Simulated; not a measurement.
Consider BaO in the rock salt structure (space group Fm-3m, No. 225; a = 5.4896 Å). Axes: x, y, z lie along the cube axes.

Computed with an electronic-structure code, PBEsol, PAW, cutoff 420 eV, spin-orbit coupling left out.

For the base:

The band gap is 1.84 eV.

The change: a free-standing slab of 5 layers (10 atoms, 2 a layer) is cut normal to the z axis, with 15 Å of vacuum and the in-plane cell held at bulk.

Question: What happens to the excess energy per area of both faces?

Answer: The excess energy per area of both faces (slab less bulk energy over the cell's area: twice a surface energy) is 0.73 J/m².

Question: Predict the new band gap.

Answer: The band gap rises by 0.18 eV (1.84 eV → 2.02 eV).

The excess energy carries the mismatch between the slab's and the bulk's meshes. No phonon test of stability was made.
